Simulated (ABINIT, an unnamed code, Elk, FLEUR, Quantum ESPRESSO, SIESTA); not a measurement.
One structure in several programs: AgCl (Fm-3m, 2 atoms in the cell)

Self-consistent single point.

```
CELL_PARAMETERS angstrom
      0.00000     2.77266     2.77266
      2.77266     0.00000     2.77266
      2.77266     2.77266     0.00000
ATOMIC_POSITIONS crystal
  Ag 0.00000 0.00000 0.00000
  Cl 0.50000 0.50000 0.50000
```

Shared settings, as the unnamed code writes them: kpoints.mp_grid.grid = 10 10 10; magnetization.spin_orbit = true; scf.occupations.method = fixed. Potentials and cutoffs stand in the table.

```csv
code,model,pressure (GPa),gap on the mesh (eV),cutoff
unnamed code,"PBEsol with spin-orbit coupling, PAW files made with PBE",-2.63,0.692,default
FLEUR,"PBEsol, all-electron FLAPW (FLEUR), scalar-relativistic valence with spin-orbit coupling in second variation",–,0.716,Kmax 4.2 1/bohr
Quantum ESPRESSO,"PBEsol, spin-orbit coupling, PseudoDojo fully relativistic norm-conserving (PBESOL) pseudopotentials",-2.62,0.693,85 Ry
ABINIT,"PBEsol, spin-orbit coupling, norm-conserving pseudopotentials (PseudoDojo nc-fr-04 PBEsol standard)",-2.67,0.693,41 Ha
SIESTA,"GGA PBEsol with spin-orbit coupling, numerical atomic orbitals DZP, PseudoDojo PBEsol fully relativistic norm-conserving potentials (rewritten from UPF to PSML)",–,0.980,grid 400 Ry
Elk,"PBEsol, spin-orbit coupling in second variation, all-electron FP-LAPW, Elk's shipped species files, LAPW+lo basis",–,0.668,rgkmax 7.5
```

A dash marks a value that a program does not give, or that is left out as unsure.

Gaps are read on the mesh.

The spread over the programs that give each value: gap on the mesh within 0.312 eV.

SIESTA uses small atom-centred bases, whose incompleteness enters pressures, forces and empty levels differently from a plane-wave cutoff. FLEUR and Elk treat all electrons, but the usual bases taken here (sphere radii, linearisation, local orbitals, empty states) were not tested for convergence, so the values are no reference for the others. In the gap, SIESTA (by 0.287) lies more than 0.12 eV from the median of the plane-wave programs.

The starting cell comes from a database of computed structures (which also holds hypothetical and non-ambient phases and stackings), without a prior relaxation at this level.

Keys are those of the unnamed code.
